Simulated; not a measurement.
## F on the 1x1 (0001) surface of hcp Sc, one in a 1x1 cell, started at the site 'bridge Sc-Sc (span 3.3 Å)'

Method: PBE (plane waves to 420 eV, PAW).

Model: 5-atom slab, 7.6 Å thick at the start under the adsorbate (thin: gaps and levels are the slab's own), 10x10x1 mesh, Fermi-Dirac 0.1 eV, dipole correction, 2 atoms held, the rest relaxed; start symmetry kept, larger cells not searched; no spin, no spin-orbit, no U, no dispersion correction. At the end it is bonded to 3 Sc. In PBE it is, or lies within 0.03 eV of, the lowest of the starts that converged.

```json
{
 "adsorption energy against ½ F2(g)": "-5.63 eV",
 "work_function_of_the_top_face": "3.72 eV",
 "change_of_the_work_function": "0.14 eV",
 "change_of_the_step_from_the_bottom_to_the_top_vacuum_level_against_the_clean_slab": "0.15 eV",
 "energy_released_by_relaxation": "0.75 eV",
 "height of the binding atom over the mean of the host atoms within 0.3 Å of the top one": "1.125 Å",
 "shortest distances from the binding atom to the host atoms of the cell (one for each atom, its further periodic images not listed)": "Sc at 2.22 Å, Sc at 4.19 Å, Sc at 6.64 Å",
 "largest_move_of_a_host_atom": "0.11 Å",
 "note": "in the relaxation the adsorbate left its starting site by 1.0 Å",
 "cost": "around 90 core-seconds (rough)"
}
```

A negative adsorption energy means that the adsorbate is more stable on the surface than in its reference.
